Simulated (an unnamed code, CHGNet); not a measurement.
**How the equilibrium volume per atom of L1₀ (CuAu-type) CoPt moves with the method**

No measured value is used here.

| level (code) | value (Å³/atom) |
|---|---|
| CHGNet 0.3.0 | 13.39 |
| LDA (unnamed code) | 12.59 |
| BLYP (unnamed code) | … |
| PBE (unnamed code) | 13.52 |
| PBE-D3(BJ) (unnamed code) | … |
| PBE-D4 (unnamed code) | 13.16 |
| PBEsol-D3(BJ) (unnamed code) | 12.59 |
| r²SCAN (unnamed code) | 13.36 |

Q: What belongs in the gaps?

A: 
- BLYP (unnamed code), value (Å³/atom): 14.29
- PBE-D3(BJ) (unnamed code), value (Å³/atom): 13.10

Spin-polarised runs: LDA (parallel moments), BLYP (parallel moments), PBE (parallel moments), PBE-D3(BJ) (parallel moments), PBE-D4 (parallel moments), PBEsol-D3(BJ) (parallel moments), r²SCAN (parallel moments). Density-functional levels without +SOC have no spin–orbit coupling. Cutoffs differ between the levels. The unnamed code's density-functional and Hartree–Fock values are scalar-relativistic unless marked +SOC, with PAW data made under PBE.

Machine-learned potentials (CHGNet 0.3.0) are trained on DFT data: a solid inside that data is no test of them.
